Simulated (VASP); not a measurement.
## BAs: energy against the displacement of an atom

BAs (zinc blende, F-43m, 13.631 Å³/atom and stress up to 0.01 GPa in the relaxed cell, cube axes along x, y and z) under a displacement u of the As atom at (1.194, 1.194, 1.194) Å, one of 2 in the cell, and of all its periodic images, along (0, 0, 1). PBEsol in VASP (plane waves, PAW), 600 eV, 12×12×12 Γ-centred mesh, Gaussian smearing 0.05 eV; the cell and the other atoms are held.

Here q stands for square of the displacement and y for E less E0.

```csv
square of the displacement (Å²),E less E0 (meV/cell)
0.0000,0.0
0.0004,3.3
0.0016,13.3
0.0049,40.6
0.0324,?
```

Fit y of the 4 rows that show it with a straight line. Means: q 0.0017250, y 14.30. About the means, the sum of products is 0.12287 and the sum of squares of q is 1.4827e-5; the slope is their ratio. Least squares gives y = 0.01 + 8287·q. Residuals (row less fit): -0.01, -0.02, 0.03, -0.02; standard error 0.03 (degrees of freedom: 2). By symmetry the energy is the same for u and −u. Twice the slope is the force constant of this zone-centre displacement, 16.57 ± 0.02 eV/Å².

Estimate the missing y (q = 0.0324); what did the run itself give?

y = 0.01 + 8287 × 0.0324 = 268.51 meV/cell. The calculation gives 263.4 meV/cell, 5.11 meV/cell below the prediction (1.9 % of the range of y in the table). The row lies outside the fitted rows, so this is an extrapolation. The scatter of the fitted rows lies at the last printed digit.

A polynomial of degree 2 through the 6 other runs of the series gives 263.9 there, so most of the miss is curvature that the fit leaves out. This level leaves no gap over 0.05 eV at displacement 0.180 Å. Rows are the converged runs of the series near zero and its far end, less any whose ions stayed unrelaxed beside relaxed ones; series whose fitted rows scatter by over a few per cent of the range, as at a crossing or softening among them, aren't shown in this form. Most that stay on the fit to the last digits aren't either.
